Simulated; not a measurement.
A self-consistent single point of NbMoO₄ (Cmmm, 6 atoms in the cell) with the unnamed code.

Level of theory: PBEsol+U, default PAW files made with PBE (plane waves; the unnamed code).

```
NbMoO4
1.0
    3.34647    -3.38971     0.00000
    3.34647     3.38971     0.00000
    0.00000     0.00000     3.14577
Nb Mo O
1 1 4
Direct
  0.50000   0.50000   0.50000
  0.00000   0.00000   0.00000
  0.19841   0.19841   0.50000
  0.80159   0.80159   0.50000
  0.69764   0.30236   0.00000
  0.30236   0.69764   0.00000
```
Moments meant for the start (each program seeds them in its own way; μB, in the order of the atoms Nb Mo O O O O): 1.0 2.0 0.0 0.0 0.0 0.0.

Reference input (self-consistent single point, DFT, r2SCAN+U, plane waves, default PAW files made with PBE): basis.ecutwfc = 500 eV; kpoints.mp_grid.grid = 5 5 7; hamiltonian.xc = r2scan; hamiltonian.pseudopotentials = {kind: paw} (the program's default PAW files); hamiltonian.hubbard.sites = [{species: Mo, l: d, u_eff: 4.38}] eV; magnetization.spin_polarized = true; scf.occupations.method = methfessel_paxton; scf.occupations.width = 0.2 eV. This run's input differs from it in these lines:

Unnamed-code input:
```diff
@@ -13,3 +13,3 @@
 basis:
-  ecutwfc: 500.0
+  ecutwfc: 420.0
 kpoints:
@@ -17,3 +17,3 @@
 hamiltonian:
-  xc: r2scan
+  xc: pbesol
   pseudopotentials: { kind: paw }
```

Output (repeated stretches shortened):

```
SCF iter   1: F=—  HF=-11635.746534 eV  |F-HF|=—  |Δ(HF+E_count)|=         —  Δρ=4.99e-2 (↑4.35e-2 ↓4.99e-2)  dr2=9.85e0  dr2_m=1.08e-1  M=2.578 μB ∫|m|=2.866 μB  β_m=1.00  ethr=3.10e-3  ⟨swp⟩=5.0  Hψ=8769  notcnv=0
all-band conjugate gradients solve this SCF's bands
preconditioner: auto → Kerker (q_TF=auto, 2.580 Å⁻¹)
spin=Collinear: Kerker preconditioning applied to the charge; magnetization (m = ρ↑ − ρ↓) channel mixes plain (no charge-response kernel on spin).
   [... lines left out ...]
SCF iter  23: F=—  HF=-11635.794623 eV  |F-HF|=—  |Δ(HF+E_count)|=   1.72e-7  S|Δr|=    0.00e0  Δρ=1.25e-5 (↑1.25e-5 ↓5.81e-6)  dr2=2.05e-7  dr2_m=1.92e-8  M=2.965 μB ∫|m|=3.138 μB  β_m=0.73  ethr=1.46e-9  ⟨swp⟩=2.0  Hψ=3527  notcnv=0  defer=12
SCF iter  24: F=-11635.794623 eV  HF=-11635.794623 eV  |F-HF|=1.24e-9  |Δ(HF+E_count)|=   3.58e-9  S|Δr|=    0.00e0  Δρ=2.77e-6 (↑2.77e-6 ↓1.32e-6)  dr2=5.24e-9  dr2_m=2.22e-9  M=2.965 μB ∫|m|=3.138 μB  ethr=1.96e-10  ⟨swp⟩=9.1  Hψ=8824  notcnv=0
SCF 1 converged in 24 iterations: F = -11635.794623 eV  dr2 = 5.24e-9
the last iteration of the SCF fills more bands at one k-point than at another: 26 at σ=↑ k=3 and 28 at σ=↑ k=0 …
Stability not checked (fill_not_monotonic)
Magnetization: 2.9647 μB (26.9824 up, 24.0176 down)
Absolute magnetization: 3.1391 μB (∫|ρ↑−ρ↓|, with the PAW one-centre terms)
Spin contamination: 0.0410 ħ² per cell (⟨S²⟩ above its minimum at these occupations)
   [... lines left out ...]
Free energy (F): -11635.794623 eV
Fermi energy:    11.892575 eV
   [... lines left out ...]
--- Stress (GPa, compression-positive) ---
       -6.250989      -0.000000       0.000000
       -0.000000      -1.218416      -0.000000
        0.000000      -0.000000      -3.331444
  P = ⅓ Tr σ = -3.6003 GPa (-36.003 kbar)
  The stress holds the Pulay correction. Without it, at fixed plane waves, as pw.x and ABINIT print it: P = -4.2842 GPa
Occupation matrices written to occupation_matrices
```

The run converged in 24 iterations. 

The starting cell comes from a database of computed structures (which also holds hypothetical and non-ambient phases and stackings), without a prior relaxation at this level. The moments of Nb and Mo were started parallel; an antiparallel start was not tried here. With U or open f shells several self-consistent states can exist. With a pressure of about -4 GPa the cell is away from its equilibrium volume at this level. Forces in this geometry exceed 1 eV/Å. The unnamed code's pressure includes its estimate of the finite-basis (Pulay) stress. Without the estimate this run gives -4.28 GPa.

These are the values that this program gave, and no reference: magnets with a U can end in a higher state.

Cost on one core of a shared machine: roughly 30 s.
